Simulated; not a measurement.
**Worked sum: surface energy of the CaF2(111) slab, the mean of its two faces**

We look at the surface energy of the CaF2(111) slab, the mean of its two faces. Reaction: 6 CaF2 (fluorite) → cell A.

A: a slab of CaF2 (fluorite, Fm-3m) cut along (111), 18 atoms, hexagonal cell of 3.90 Å (13.2 Å²), symmetry P-3m1, 17.5 Å thick under 16 Å of vacuum, in-plane vectors held at the crystal's; planes from bottom to top: (F | Ca | F) × 6; all atoms within 0.5 Å of the crystal's sites, so no reconstruction; spin state with PBE: run without spin.

Setting: static, neutral cells (PAW) whose structures rest at the PBE level. The program runs with its default PAW set. Other levels take these structures. The lattices are those relaxed with PBE, so at other levels the solids can be strained, which adds to the spread. A dispersion term (D3(BJ), or D4 for r2SCAN) was computed beside these levels and is taken off wherever the name lacks it.

Total energies of the cells in eV, at zero smearing width. They compare only within one column; the weights balance every element.

```csv
cell,atoms,weight,PBE,RPBE
A: CaF2(111) slab,18,+1,-20638.25452,-20688.50229
CaF2 (fluorite),3,−6,-3439.81085,-3448.14681
```

PBE: (-20638.25452) − 6 × (-3439.81085) = 0.6106 eV; dividing by 2 × 13.151 Å² and converting at 16.022 J/m² per eV/Å² gives 0.37 J/m².

RPBE: (-20688.50229) − 6 × (-3448.14681) = 0.3786 eV; dividing by 2 × 13.151 Å² and converting at 16.022 J/m² per eV/Å² gives 0.23 J/m².
